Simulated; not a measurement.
Take V2O3 in the corundum structure (space group R-3c, No. 167; ferromagnetic) as the base.

Space group R-3c, hexagonal axes (No. 167); a = b = 4.7745 Å, c = 14.2288 Å, α = β = 90.00°, γ = 120.00°

```csv
atom,site,symmetry,x,y,z
V,12c,3.,0.0000,0.0000,0.1603
O,18e,.2,0.3257,0.3257,0.2500
```
(The calculation used a cell of 10 atoms; values per cell refer to that cell.)

Calculations: PBEsol (plane waves to 420 eV, PAW, scalar-relativistic without spin-orbit coupling).

One change was made to it. Results:

| quantity | base | after |
|---|---|---|
| lattice parameter a | 4.775 Å | 4.772 Å |
| largest site moment | 0.80 μB | 0.80 μB |

Task: Name the change that was made.
(A) pressure 3 GPa
(B) pressure 0.3 GPa
(C) pressure 5 GPa
(D) pressure 1.5 GPa

Result: B, pressure 0.3 GPa. For comparison, the lattice parameter a in the other runs: pressure 3 GPa gives 4.752 Å; pressure 5 GPa gives 4.738 Å; pressure 1.5 GPa gives 4.763 Å.

The magnetic state is the one reached from the starting moments; the real material's order can differ, and small cells can't hold many antiferromagnetic ones. Load acts through the strain it causes; cell and atoms are relaxed under it. Stability against distortions was not tested. Competing high-pressure phases were not computed. No Hubbard U is applied, and correlation can decide whether such a compound is a metal. The base started in P-1 and relaxed to R-3c at this level.

The program is a quantum-chemistry and plane-wave code.
